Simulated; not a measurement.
The parent structure is ZnSe in the zinc blende structure (space group F-43m, No. 216; a = 5.633 Å).

All numbers come from PBEsol (plane waves to 420 eV, PAW, scalar-relativistic without spin-orbit coupling).

Strains are applied to the cell and any free atomic positions relax.

One change was made to it. Results:

The valley order (the lowest conduction-band minima on the path, energy above the VBM, named in the base's zone) changes from Γ 1.24 eV; L along ⟨111⟩ 2.48 eV; X along ⟨100⟩ 2.80 eV to Γ 1.55 eV; L along ⟨111⟩ 2.60 eV; X along ⟨100⟩ 2.61 eV; the width of the top valence band goes up by 0.39 eV, from 2.79 eV to 3.18 eV; the electron mass becomes 0.11 mₑ (at Γ) (base: 0.091 mₑ (at Γ)); the pressure goes from zero to 5.89 GPa.

Question: Which of these changes matches the shifts?
A) isotropic strain −2.50 %
B) isotropic strain +1.00 %
C) isotropic strain +2.50 %
D) isotropic strain −0.50 %
E) isotropic strain −2.00 %

Answer: A, isotropic strain −2.50 %. For comparison, the valley order in the other runs: isotropic strain −0.50 % gives Γ 1.30 eV; L along ⟨111⟩ 2.50 eV; X along ⟨100⟩ 2.77 eV; isotropic strain +1.00 % gives Γ 1.12 eV; L along ⟨111⟩ 2.43 eV; isotropic strain −2.00 % gives Γ 1.49 eV; L along ⟨111⟩ 2.58 eV; X along ⟨100⟩ 2.65 eV; isotropic strain +2.50 % gives Γ 0.95 eV; L along ⟨111⟩ 2.35 eV.

Effective masses come from finite differences of ±0.01 Å⁻¹. Whether these cells are dynamically stable was not tested.

The program is a first-principles code.
